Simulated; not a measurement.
Take AlP in the zinc blende structure (space group F-43m, No. 216; a = 5.479 Å) as the base. Axes: x, y, z lie along the cube axes.

One thing is altered: tensile biaxial strain of 0.78 % in the plane normal to [111], as in epitaxy on a mismatched substrate; the out-of-plane cell vector and the atoms relax.

Levels (PAW): r2SCAN (500 eV, no spin-orbit coupling); HSE06 (420 eV, scalar-relativistic without spin-orbit coupling).

The geometry is relaxed with r2SCAN.

| Quantity | Result |
|---|---|
| r2SCAN lowest conduction level above the VBM at special points | F 1.88 eV; S₂ 2.79 eV; S₀ 2.79 eV; Γ 3.72 eV |

Predict the lowest conduction level above the VBM at special points from HSE06.

The lowest conduction level above the VBM at special points changes from F 1.88 eV; S₂ 2.79 eV; S₀ 2.79 eV; Γ 3.72 eV to F 2.24 eV; S₂ 3.18 eV; S₀ 3.18 eV; Γ 3.97 eV.

Single points use the geometry relaxed with r2SCAN. HSE06 gaps are upper bounds (no full band path). The levels and masses belong to the bands next to the band gap. Stability against distortions was not tested. k-point labels follow each cell's own Brillouin zone.
